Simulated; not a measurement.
# InSb (Cmcm, No. 63, 12 atoms in the cell; start mp-20253; a measured phase of this formula has another space group): enthalpy of formation by level of theory

No measured value is used here.

| level (code) | value (eV/atom) |
|---|---|
| LDA | -0.025 |
| PBE | ? |
| PBEsol | -0.020 |
| PBE-D3(BJ) | -0.016 |
| PBE-D4 | -0.018 |
| r²SCAN | -0.066 |
| r²SCAN-D4 | -0.066 |
| r²SCAN+rVV10 | -0.065 |

**Question.** Some entries are withheld; supply them.

**Answer.** 
- PBE, value (eV/atom): -0.009

Density-functional levels without +SOC have no spin–orbit coupling, which shifts binding energies of heavy elements. LDA, PBE, PBEsol, PBE-D3(BJ), PBE-D4, r²SCAN, r²SCAN-D4, r²SCAN+rVV10: the relaxation could not lower the start's symmetry, so the cell can be a saddle point above a distorted one. Each level is taken at its own relaxed cell. The program's density-functional and Hartree–Fock values are scalar-relativistic unless marked +SOC, with PAW data made under PBE.

A start named mp-… is a Materials Project structure, which need not be a measured phase.
